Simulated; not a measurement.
Pb_Br in orthorhombic CsPbBr3 (start: the Br(2) site; 80-site cell, 1×2×1 shifted sampling). All values below come from PBE without spin–orbit coupling (which would lower the Pb 6p states and narrow the gap considerably), PAW (plane waves to 420 eV). Total energies of the localised charge states, counted from that of charge +3, and their image corrections (point charge with alignment); the host's valence-band maximum lies at 2.748 eV on the cells' energy zero and its gap is 2.13 eV.

```json
[
 {"charge": "+3", "moment (μB)": "not spin-polarised", "E − E(first) (eV)": "0.000", "correction (eV)": "0.632"},
 {"charge": "+2", "moment (μB)": "1.0", "E − E(first) (eV)": "3.901", "correction (eV)": "0.322"},
 {"charge": "+1", "moment (μB)": "not spin-polarised", "E − E(first) (eV)": "8.054", "correction (eV)": "0.123"},
 {"charge": "0", "moment (μB)": "1.0", "E − E(first) (eV)": "12.746", "correction (eV)": "0.000"}
]
```

**Question.** Derive the transition levels above the valence-band maximum and say which of them are thermodynamic.

**Answer.** A level is the Fermi energy at which two charges have equal formation energy: ε(q/q′) = [E(q′) + corr(q′) − E(q) − corr(q)] / (q − q′) − E_VBM.
ε(+3/+2) = [(3.901 + 0.322) − (0.000 + 0.632)] / 1 − 2.748 = 0.84 eV
ε(+2/+1) = [(8.054 + 0.123) − (3.901 + 0.322)] / 1 − 2.748 = 1.20 eV
ε(+1/0) = [(12.746 + 0.000) − (8.054 + 0.123)] / 1 − 2.748 = 1.82 eV
Thermodynamic levels at least 0.1 eV inside the gap: (+3/+2) at 0.84 eV; (+2/+1) at 1.20 eV; (+1/0) at 1.82 eV. They hold to tenths of an eV in this cell. Charges with a result: +4, +3, +2, +1, 0. Others weren't obtained, and one of them could lie lower, also by skipping a charge. At charge +4 the carrier sat in host band states, shallow at most. The geometries come from one start. Flagged in the runs: a host whose relaxation on this sampling wasn't shown to rest, a strain field that reaches the edge of the cell.
